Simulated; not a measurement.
## Step by step: formation energy of the neutral Sn_i + V_Sn in SnS (Pnma)

Consider the formation energy of the neutral Sn_i + V_Sn in SnS (Pnma). Reaction: 16 SnS (Pnma) → cell A.

A: a supercell of 32 sites of SnS (Pnma) with one empty Sn site amid 3 S; Sn off the lattice sites (3 S at 2.58–2.87 Å and 1 Sn at 2.91 Å); the closest two of these centres are 4.1 Å apart; atoms over 4.5 Å from these centres sit 0.17 Å off their sites on average, so the host itself has distorted; spin state with PBE: run without spin.

The program with PAW potentials; structures come from PBE+D3(BJ) relaxations, nuclei static, no net charge. The program runs with its default PAW set. Larger cells are relaxed on a coarser mesh till forces fall under 0.03 eV/Å, which some starts already meet. Spin-orbit coupling is left out. The cell is small for its defects, so this is an ordered compound on the host's lattice rather than an isolated defect. The host distorts throughout a defect's cell, so the value holds the energy of that distortion too. Cell A has symmetry Pm within 0.02 Å and got no random move, so less symmetric positions, which may lie lower, weren't tried.

Total energies of the cells in eV, at zero smearing width. They compare only within one column; the weights balance every element.

```csv
cell,atoms,weight,PBE+D3(BJ)
A: SnS:Sn_i + V_Sn,32,+1,-110842.78790
SnS (Pnma),32,−1,-110845.59733
```

PBE+D3(BJ): (-110842.78790) − (-110845.59733) = 2.809 eV.
